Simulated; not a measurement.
Cell and atoms of amorphous As$_{30}$Te$_{45}$:

```xyz
75
Lattice="12.7441 0.0000 0.0000 0.0000 12.7441 0.0000 0.0000 0.0000 12.7441" Properties=species:S:1:pos:R:3 pbc="T T T"
As     8.6875     7.2833     1.2279
As     1.2017     1.5089     6.3552
As    10.9185     8.1731     8.7480
As     7.3108     4.5285     9.1319
As     9.0660     8.5995     3.3707
As     0.6385     0.3251    11.7896
As     3.3323     0.5692     1.7482
As     6.5540     3.4433     6.9848
As     1.9897     8.4390     3.7534
As     8.6014     3.3914     5.6365
As     6.7086     9.3712     3.2821
As     9.4862     9.1732    12.4728
As     8.3329     7.0502     5.2431
As    12.4931     8.5946     2.6547
As     5.6661     7.3869     5.3514
As     3.1657     0.8472    11.9861
As     0.2062     5.1241     6.8346
As     6.8745     1.0225     7.8347
As     7.8400     1.9935     9.9214
As     2.4511     7.9027    11.1949
As     1.0071     0.9200     9.2668
As     0.8087     0.4082     1.9324
As     8.1811     2.4836     2.1995
As     4.6316     7.4389     9.8520
As     9.2390     7.2743    10.4416
As     9.7705     4.8279    10.0121
As     7.8991     5.0166     3.8692
As    10.1490    10.8707     8.4284
As    10.2793     4.3496     3.1485
As     3.2252    12.1586     7.0023
Te     5.5141     2.8450     1.5171
Te    11.3551     6.3911     4.4873
Te     6.7923     4.3194    12.2518
Te     0.7883    10.4083     1.0442
Te     3.2225     6.8769     0.7552
Te     6.8670    10.1985    11.9978
Te     4.1395     6.2793     7.4355
Te    11.9287     2.8481     5.3092
Te    10.2885    10.0325     5.5716
Te     7.3498    10.5605     8.8092
Te    10.3681    11.2105     1.5126
Te     4.3901     0.5197     4.7571
Te     3.3284     3.0075     5.6662
Te     4.2500     0.9939     8.9157
Te     0.4520     5.7424    10.7826
Te     3.7966    10.6920     2.0951
Te    12.0597     2.6180    12.2347
Te     1.6364     3.9276     8.8184
Te     9.9647     0.6055     7.3391
Te    10.1754     5.2159     0.4834
Te    12.0444     9.2747    11.0620
Te     4.2266    10.0547     8.9577
Te     4.5181     4.3092    10.4238
Te     0.3254     6.4204     1.1205
Te     0.4093     3.1582     2.1953
Te     4.2062     9.9101     5.7912
Te     6.2792     7.2925    12.6797
Te     0.9965     9.4186     6.0505
Te     0.9489     7.5107     8.2699
Te     8.9186     1.1882    12.7310
Te     1.2096    12.3153     4.4777
Te     3.6015    10.4890    11.7878
Te     7.0038    11.5756     1.9958
Te     6.3130     0.6334    11.5934
Te     4.9218     5.3638     3.8534
Te    10.7419    12.5292     4.3232
Te     7.3971     7.3653     8.5462
Te     7.6993     0.9140     4.4264
Te     7.1397    10.5075     5.7589
Te     1.8696     5.8239     4.2314
Te    10.3471     5.4990     7.4807
Te    11.2239     2.1736     9.2804
Te    10.5052    11.7537    11.0127
Te     2.8341     3.5202    12.6920
Te     0.9219    10.9853     8.9887
```

The numbers are results of PBE-D3(BJ), scalar-relativistic without spin-orbit coupling, PAW (unnamed code default set, large-core Te) (plane waves to 420 eV), not measurements.

The cell was made by melting and quenching with the CHGNet potential and then relaxed with DFT. The hot cell started wider than the set density and was brought back towards it in steps. It is the lowest in DFT energy of 4 quenches. It is a model cell: composition and starting density were chosen by hand, and all elements were melted together. The geometry includes D3(BJ) dispersion. Its density started from a set value of 5.30 and ended at 6.41 g/cm³, denser than the real glass, so its coordination numbers may be too high. The simulated quench (nominally 66 K/ps over its main leg) is rapid and tends to freeze in more defects than a deposited or slowly cooled glass has. Values belong to this one cell and scatter from quench to quench. The volume was free in the relaxation, at fixed shape. Stress components on the final sampling reach 1.3 GPa. On a 2×2×2 Γ-centred mesh force components of up to 0.59 eV/Å stay, since the relaxation ran on the zone centre alone.

Neighbours within As-As 2.82 Å, As-Te 3.00 Å, Te-Te 3.31 Å count as bonded. Te-Te distances run on without a gap past their limit, and some As-As and As-Te pairs lie just past theirs, so the coordination, angles and mean lengths depend on where the limits are set, at As as well as at Te.

Give the coordination numbers, mean bond lengths and angles.


The mean coordination of As is 3.40 (19 with 3, 10 with 4, 1 with 5) and the mean coordination of Te comes out as 3.33 (11 with 2, 15 with 3, 13 with 4, 5 with 5, 1 with 6). The mean Te-Te bond is 3.103 Å (spread 0.150 Å, 47 counted) and the mean As-Te bond comes out as 2.770 Å (spread 0.105 Å, 56 counted). The mean As-As bond is 2.566 Å (spread 0.078 Å, 23 counted). The bond angle at As is mean 102.1°, spread 21.0° and the bond angle at Te is mean 103.7°, spread 30.1°.
